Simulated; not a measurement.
Consider HgS (space group P3_221, No. 154; a = 4.465 Å, c = 9.758 Å; made of chains). Axes: x lies along a and z along c of the hexagonal cell.

Calculations: PBE (PAW; 420 eV plane waves; without spin-orbit coupling).

Base values:

```
Item        Result
--------  --------
Pressure  0.00 GPa
```

Modification: the symmetric strain tensor [-0.0120 -0.0043 -0.0026; -0.0043 0.0032 -0.0092; -0.0026 -0.0092 0.0334], atoms relaxed at fixed cell.

**Question.** What happens to the energy relative to the base, pressure and largest internal atomic displacement?

**Answer.** The energy rises by 2.8 meV/atom; the pressure (mean of the normal stresses, compression positive) goes from zero to -0.32 GPa; the largest internal atomic displacement amounts to 0.066 Å.

Whether these cells are dynamically stable was not tested. No dispersion term is included, though the crystal is made of layers, chains or molecules, so its spacings can come out too wide.
